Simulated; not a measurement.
System: interstitial H in rock-salt ZrN (neutral cell). The step: H moves alone to another site; the atom moves 2.30 Å along (0.00, 0.50, 0.00) of the unit cell; the moving atom starts with neighbours 4 N at 2.13; 4 Zr at 1.97 Å and ends with 4 N at 2.13; 4 Zr at 1.97 Å. DFT values are from the program (plane-wave PAW, 420 eV unless said) in a cell of 64 host sites, spin-restricted, static, with no finite-size correction. Sites that were not tried may lie lower. For the PBE band: the saddle point's order was not checked, and it lies on a symmetry element of the cell, where a band can be held. The 2×2×2 mesh is not converged for this metal: the denser mesh moves the PBE barrier from 1.18 to 1.45 eV, and the geometries come from the coarser one. So the r2SCAN barrier shows only the change of functional on the coarser mesh, not a converged barrier.

| Level | Forward barrier (eV) | Cost of the band or of the saddle's single point |
|---|---|---|
| CHGNet universal potential (has no charge state), its own band | 0.90 | - |
| PBE, a 2×2×2 k-point mesh shifted by half a step, band relaxed | 1.18 | around 110 core-minutes (rough) |
| PBE, a 3×3×3 k-point mesh shifted by half a step, same geometries | 1.45 | very roughly 7 core-minutes |
| r2SCAN at 500 eV, a 2×2×2 k-point mesh shifted by half a step, same geometries | [?] | very roughly 5 core-minutes |

Question: What belongs in the gaps?

Answer: 
- r2SCAN at 500 eV, a 2×2×2 k-point mesh shifted by half a step, same geometries, Forward barrier (eV): 1.15

The program is a first-principles code.
